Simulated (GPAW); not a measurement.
**A short convergence ladder for HfO2 (Fm-3m, 3 atoms in the cell)**

```xyz
3
Lattice="0.0000 2.5324 2.5324 2.5324 0.0000 2.5324 2.5324 2.5324 0.0000" Properties=species:S:1:pos:R:3 pbc="T T T"
Hf     0.0000     0.0000     0.0000
O      1.2662     1.2662     1.2662
O      3.7986     3.7986     3.7986
```

Base method: PBE, GPAW PAW datasets PBE (gpaw-data 1.0.1) (plane waves; GPAW).

Base settings: mode = pw; ecut = 950 eV; xc = PBE; kpts = 5 5 5; mesh shift (steps) = 0 0 0; occupations.name = fermi-dirac; occupations.width = 0.02 eV; nbands = -6; convergence.density = 1e-05 e/electron; convergence.bands = -4.

Core times come from one kind of shared machine, to one figure; runs under 30 s give none.

**The force threshold of a relaxation**

On HfO2 (I4mm, 3 atoms in the cell): one atom moved by 0.15 angstrom.

In this ladder: optimizer = BFGS.

The mesh stays at the base's, so the ladder's end is converged at best in this setting alone.

Only quantities that move along the ladder and can be compared are tabulated.

```csv
fmax,free energy less the last step's (meV/atom),largest force left (eV/Å),relaxation steps,core time / last (rough)
0.2 eV/Å,0.55,0.1471,2,0.4
0.1 eV/Å,0.01,0.0223,3,0.5
0.05 eV/Å,0.01,0.0223,3,0.3
0.03 eV/Å,0.01,0.0223,3,0.4
0.02 eV/Å,0.00,0.0037,4,0.5
0.01 eV/Å,0.00,0.0037,4,0.5
0.005 eV/Å,0.00,0.0037,4,0.5
0.002 eV/Å,0.00,0.0014,6,0.7
0.001 eV/Å,0.00,0.0005,15,1
```

Coarsest fmax that holds the free energy within 0.1 meV/atom of the last step, with all finer ones: 0.1 eV/Å; the step before is off by 0.55 meV/atom.

Coarsest fmax that holds the largest force left within 0.01 eV/Å of the last step, with all finer ones: 0.02 eV/Å; the step before is off by 0.022 eV/Å.

On the base run: the starting cell has typed, rounded lattice constants, without a prior relaxation at this level. Its lattice was rescaled by up to half a per cent.
